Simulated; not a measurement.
Start of a relaxation of (Ti,W)N alloy cell Ti5W3N8 (rock salt start), prepared with a machine-learned potential:

```xyz
16
Lattice="0.0000 4.3055 4.3055 4.3127 -0.0072 4.3127 4.3055 4.3055 0.0000" Properties=species:S:1:pos:R:3 pbc="T T T"
Ti     0.0000     0.0000     0.0000
Ti     2.1528     2.1528     0.0000
Ti     2.1563    -0.0036     2.1563
W      4.3091     2.1492     2.1563
Ti     0.0000     2.1528     2.1528
Ti     2.1528     4.3055     2.1528
W      2.1563     2.1492     4.3091
W      4.3091     4.3019     4.3091
N      2.1307     2.1512     2.1307
N      4.3070     4.3276     2.1307
N      4.3471     2.1112     4.3471
N      6.4875     4.2763     4.3111
N      2.1307     4.3276     4.3070
N      4.2711     6.4927     4.2711
N      4.3111     4.2763     6.4875
N      6.4875     6.4527     6.4875
```

The numbers are results of PBE (plane waves to 420 eV, PAW), not measurements. Spin–orbit coupling is left out; the runs are not spin-polarised. Its k-point mesh 5×5×5, Fermi–Dirac width 0.05 eV.

Held fixed: nothing of the cell; free forces relaxed under 0.03 eV/Å.

Q: What does it relax into, and how much energy is released?

A: The energy falls by 0.075 eV, and the end has space group R-3m, which the start had and the run cannot lower.

```xyz
16
Lattice="0.0000 4.2651 4.2651 4.2964 -0.0313 4.2964 4.2651 4.2651 0.0000" Properties=species:S:1:pos:R:3 pbc="T T T"
Ti     0.0000     0.0000     0.0000
Ti     2.1325     2.1325     0.0000
Ti     2.1482    -0.0157     2.1482
W      4.2808     2.1169     2.1482
Ti     0.0000     2.1325     2.1325
Ti     2.1325     4.2651     2.1325
W      2.1482     2.1169     4.2808
W      4.2808     4.2494     4.2808
N      2.1167     2.1260     2.1167
N      4.2717     4.2809     2.1167
N      4.3150     2.0826     4.3150
N      6.4448     4.2179     4.2898
N      2.1167     4.2809     4.2717
N      4.2465     6.4162     4.2465
N      4.2898     4.2179     6.4448
N      6.4448     6.3729     6.4448
```
